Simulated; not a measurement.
Abridged output:

```
Pseudopotential: In, paw, valence charge 13
Pseudopotential: O, paw, valence charge 6
Crystal: 4 atoms, lattice volume = 64.901 Å³
Basis set: ecut = 500 eV, 1659 PW (Γ), exchange–correlation on 192×192×192 points (64 copies of the dense FFT grid, shifted against one another)
Bands: 23, of which v1, the nominal top of the filled ones, is band 19 counted from 1 (18 counted from 0)
Symmetry: 6 space group operations
k-points: 146 of 1331 (time reversal used)
Functional: x = r2scan, c = r2scan + rvv10(b = 11.95, C = 0.0093); τ floored in thin density (d = 2e-4 eV/Å³)
SCF iter   1: F=—  HF=-12357.641079 eV  |F-HF|=—  |Δ(HF+E_count)|=         —  Δρ=6.75e-2  dr2=4.27e0  dr2_τ=6.37e-2  ethr=3.10e-3  ⟨swp⟩=6.0  Hψ=15597  notcnv=0
SCF iter   2: F=—  HF=-12356.862970 eV  |F-HF|=—  |Δ(HF+E_count)|=   7.78e-1  Δρ=3.17e-2  dr2=9.03e-1  dr2_τ=4.08e-2  ethr=3.10e-3  ⟨swp⟩=3.0  Hψ=8041  notcnv=0
SCF 1 converged in 13 iterations: F = -12356.755666 eV  dr2 = 3.48e-12
SCF converged after 13 iterations
Free energy (F): -12356.755666 eV
Internal energy: -12356.753758 eV  (E = F + TS)
E sigma→0 (E₀):  -12356.754712 eV
Entropy (-TS):   -0.001908 eV (-0.477 meV/atom)
Fermi energy:    8.981705 eV
--- Forces (eV/Å), atoms counted from 1 ---
  atom   1  In     0.00000000    -0.00000000    -0.00060354
  atom   2  In     0.00000000    -0.00000000    -0.00170297
  atom   3  O      0.00000000    -0.00000000     0.00135698
  atom   4  O      0.00000000     0.00000000     0.00094892
--- Stress (GPa, compression-positive) ---
        0.000947      -0.000000       0.000000
       -0.000000       0.000947       0.000000
        0.000000       0.000000      -0.001368
  P = ⅓ Tr σ = 0.0002 GPa (0.002 kbar)
```

Problem. What was computed, and what are the main results?

Solution. InO, 4 atoms in the cell, with DFT with r2SCAN+rVV10, PAW potentials and a 500 eV plane-wave cutoff, scalar-relativistic without spin-orbit coupling, earlier PAW set. The last SCF converged to F = -12356.755666 eV, or -3089.1889 eV per atom, at a pressure of 0.00 GPa. The total energy compares only with runs of the same code, potentials and settings.

No phonon test of stability was made. All final runs are without spin polarisation. The cell was made from InSe by this change: Se → O; the result is a hypothetical phase, not in the database extracts checked. InO changed shape or symmetry markedly on relaxing and may have left the parent's structure type.
